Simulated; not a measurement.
The reference is BN in the zinc blende structure (space group F-43m, No. 216).

```yaml
crystal:
  lattice:
    - [0.00000, 1.80285, 1.80285]
    - [1.80285, 0.00000, 1.80285]
    - [1.80285, 1.80285, 0.00000]
  atoms:
    - { symbol: N, position: [0.75000, 0.75000, 0.75000] }
    - { symbol: B, position: [0.00000, 0.00000, 0.00000] }
```

The other end (x = 1) is BAs in the zinc blende structure (space group F-43m, No. 216): 13.55 Å³/atom, gap 1.08 eV.

Level of theory: Kohn–Sham DFT with the PBEsol functional, run with PAW and 420 eV plane waves, scalar-relativistic without spin-orbit coupling.

Modification: As replaces 50.0 % of the N, ordered in a cell of 8 atoms (starting symmetry Pmn2_1) and fully relaxed.

Starting cell:

```
CELL_PARAMETERS angstrom
      0.00000    -2.13295    -2.13295
     -4.26591     0.00000     0.00000
      0.00000     4.26591    -4.26591
ATOMIC_POSITIONS crystal
  As 0.50000 0.25000 0.00000
  As 0.00000 0.75000 0.75000
  N  0.50000 0.25000 0.50000
  N  0.00000 0.75000 0.25000
  B  0.00000 0.00000 0.00000
  B  0.50000 0.50000 0.75000
  B  0.00000 0.00000 0.50000
  B  0.50000 0.50000 0.25000
```

Q: Estimate the effect on the deviation of the volume from the linear, mixing energy and mean first-shell distances.

A: The deviation of the volume from the linear (Vegard-type) interpolation amounts to -3.9 %; the mixing energy comes out as +0.53 eV/atom (to 0.01 eV only: unlike meshes or grids); the mean first-shell distances comes out as N–B 1.667 Å (end compound 1.561 Å), As–B 2.014 Å (end compound 2.065 Å).

The mesh was chosen for an insulator and is coarse for the gapless case. These are small ordered cells, not random alloys; other orderings at the same x differ. Stability against distortions to lower symmetry was not tested. The final runs are not spin-polarised. A zero or small gap at this level can be the functional's error rather than a property of the material.
